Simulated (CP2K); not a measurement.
CP2K 2026.2, DFT, PBE, Gaussian and plane waves, DZVP-MOLOPT bases, GTH-PBE potentials: diamond-structure Ge (Ge36), 36 atoms. Basis and mesh were picked for this test and aren't claimed converged.

```json
{
 "cell": "12.00, 12.00, 8.00 Å; 60, 60, 60°",
 "SCF method": "diagonalisation with mixing (no OT or OUTER_SCF section)",
 "task": "scf",
 "basis": "Ge=DZVP-MOLOPT-SR-GTH-q4",
 "GLOBAL/RUN_TYPE": "ENERGY_FORCE",
 "GLOBAL/PRINT_LEVEL": "LOW",
 "QS/METHOD": "GPW",
 "QS/EPS_DEFAULT": "1e-12",
 "MGRID/REL_CUTOFF": "50 Ry",
 "SCF/SCF_GUESS": "ATOMIC",
 "SCF/EPS_SCF": "1e-06",
 "SCF/MAX_SCF": "150",
 "SCF/DIAGONALIZATION/ALGORITHM": "STANDARD",
 "SCF/MIXING/METHOD": "BROYDEN_MIXING",
 "SCF/MIXING/ALPHA": "0.4",
 "SCF/MIXING/NBUFFER": "8",
 "SCF/ADDED_MOS": "17",
 "SCF/SMEAR/METHOD": "FERMI_DIRAC",
 "SCF/SMEAR/ELECTRONIC_TEMPERATURE": "[K] 300",
 "KPOINTS/SCHEME": "MONKHORST-PACK 2 2 2",
 "KPOINTS/GAMMA_CENTERED": "T",
 "GLOBAL/PREFERRED_DIAG_LIBRARY": "ELPA (default)",
 "SCF/MIXING/BETA": "0.5 (default)",
 "MGRID/NGRIDS": "4 (default)",
 "basis functions (base settings)": "468"
}
```

It runs on a single node (Intel Xeon 6 (Granite Rapids), 96 cores on 1 socket, 2 hardware threads a core, 3 L3 cache groups, 3 NUMA nodes).

Times are wall-clock medians of two to five runs, from launch to exit, with nothing else on the machine. Unless noted, each process is bound to its own block of adjacent cores. The build: conda-forge: MPICH, OpenMP, OpenBLAS, FFTW, ScaLAPACK, ELPA, COSMA, DBCSR on BLAS; another build can shift the numbers. Scratch files lie in a memory file system.

All on 24 ranks. The settings tried, from loose to tight:
- MGRID/CUTOFF = 200 Ry
- MGRID/CUTOFF = 280 Ry
- MGRID/CUTOFF = 400 Ry
- MGRID/CUTOFF = 900 Ry

The tightest serves as the yardstick; it is not itself proven converged.

### Question
How far can this setting be loosened while the result keeps within 1.0 meV/atom in energy, 10 meV/Å in forces (largest component) of the tightest run, and how much time does that save?

### Answer
MGRID/CUTOFF = 200 Ry, the loosest tried: 4.7 s against 11 s.

```csv
setting,wall time,difference in energy,difference in forces (largest component)
MGRID/CUTOFF = 200 Ry,4.7 s,under 0.001 meV/atom,0.0031 meV/Å
MGRID/CUTOFF = 280 Ry,5.2 s,under 0.001 meV/atom,0.0047 meV/Å
MGRID/CUTOFF = 400 Ry,5.9 s,under 0.001 meV/atom,0.0032 meV/Å
MGRID/CUTOFF = 900 Ry,11 s,—,—
```

Total energies are compared here; differences between like cells converge sooner with the cutoff. The atoms sit on ideal diamond sites, where the exact forces vanish by symmetry, yet every run, even at 900 Ry, leaves components of about 17 meV/Å. The force column shows only that the cutoff doesn't change this residue, not that the forces are right, and it doesn't show that 200 Ry suffices for displaced atoms.
